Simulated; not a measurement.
Abridged output:

```
Relaxation: its limit of steps is 50 (relax.max_steps)
Pseudopotential: Ta, paw, valence charge 13
Pseudopotential: N, paw, valence charge 5
Crystal: 2 atoms, lattice volume = 24.857 Å³
Basis set: ecut = 500 eV, 635 PW (Γ), exchange–correlation on 96×96×96 points (64 copies of the dense FFT grid, shifted against one another)
Bands: 13, of which v1, the nominal top of the filled ones, is band 9 counted from 1 (8 counted from 0)
Symmetry: 12 space group operations
k-points: 126 of 1859 (time reversal used)
Functional: x = r2scan, c = r2scan; τ floored in thin density (d = 2e-4 eV/Å³)
SCF iter   1: F=—  HF=-10331.921243 eV  |F-HF|=—  |Δ(HF+E_count)|=         —  Δρ=4.80e-2  dr2=3.22e-1  dr2_τ=9.33e-2  ethr=1.78e-3  ⟨swp⟩=1.0  Hψ=10771  notcnv=0
SCF iter   2: F=—  HF=-10332.171330 eV  |F-HF|=—  |Δ(HF+E_count)|=   2.50e-1  Δρ=2.80e-2  dr2=7.92e-2  dr2_τ=1.65e-2  ethr=1.78e-3  ⟨swp⟩=2.0  Hψ=2731  notcnv=0
SCF 1 converged in 9 iterations: F = -10332.220256 eV  dr2 = 5.67e-11
relax step   1: F+E_penalty+E_count = -10332.22025576 eV  Δ(F+E_penalty+E_count) = +0.000e0 eV  max|allowed force component| = 5.551e-17 eV/Å  Δτ_max = 0.0000 Å  (9 SCF iters, accepted)
Crystal: 2 atoms, lattice volume = 24.857 Å³
SCF iter   1: F=—  HF=-10332.220256 eV  |F-HF|=—  |Δ(HF+E_count)|=         —  Δρ=5.82e-7  dr2=5.67e-11  dr2_τ=2.74e-11  ethr=1.00e-12  ⟨swp⟩=1.3  Hψ=9390  notcnv=0
SCF iter   2: F=-10332.220256 eV  HF=-10332.220256 eV  |F-HF|=1.27e-11  |Δ(HF+E_count)|=  1.64e-11  Δρ=3.76e-7  dr2=2.81e-11  dr2_τ=6.68e-12  ethr=1.00e-12  ⟨swp⟩=4.1  Hψ=4994  notcnv=0
SCF 2 converged in 2 iterations: F = -10332.220256 eV  dr2 = 2.81e-11
SCF converged after 2 iterations
Free energy (F): -10332.220256 eV
Internal energy: -10332.219778 eV  (E = F + TS)
E sigma→0 (E₀):  -10332.220017 eV
Entropy (-TS):   -0.000478 eV (-0.239 meV/atom)
Fermi energy:    17.107434 eV
--- Forces (eV/Å), atoms counted from 1 ---
  atom   1  Ta     0.00000000     0.00000000     0.00000000
  atom   2  N      0.00000000     0.00000000     0.00000000
--- Stress (GPa, compression-positive) ---
      -36.519158      -0.000000       0.000000
       -0.000000     -36.519158       0.000000
        0.000000       0.000000     -40.667834
  P = ⅓ Tr σ = -37.9020 GPa (-379.020 kbar)
--- Relaxed structure (1 steps of the walk, 1 accepted, 0 SCFs on fresh bases) ---
  atoms:
    - { symbol: Ta, position: [-3.7007434155248937e-17, 0.0, 0.49999999999999994] }
    - { symbol: N, position: [0.6666666666666665, 0.33333333333333326, 0.0] }
```

What was computed, and what are the main results?

TaN, 2 atoms in the cell, with r2SCAN (PAW; 500 eV plane waves; spin-orbit coupling left out), earlier PAW set. The last SCF converged to F = -10332.220256 eV, or -5166.1101 eV per atom, at a pressure of -37.90 GPa. The total energy compares only with runs of the same code, potentials and settings.

A case with no gap was solved on a k-mesh chosen for an insulator, which is coarse for it. Spin-orbit coupling, missing from the scalar runs, can matter with Ta. The cells carry an imposed strain or load. Whether these cells are dynamically stable was not tested. All final runs are without spin polarisation. The cell was made from TaN (space group P-6m2, No. 187) by this change: isotropic strain +4.89 %. This is not the structure that TaN has at room temperature and ambient pressure.

Keys are those of the program.
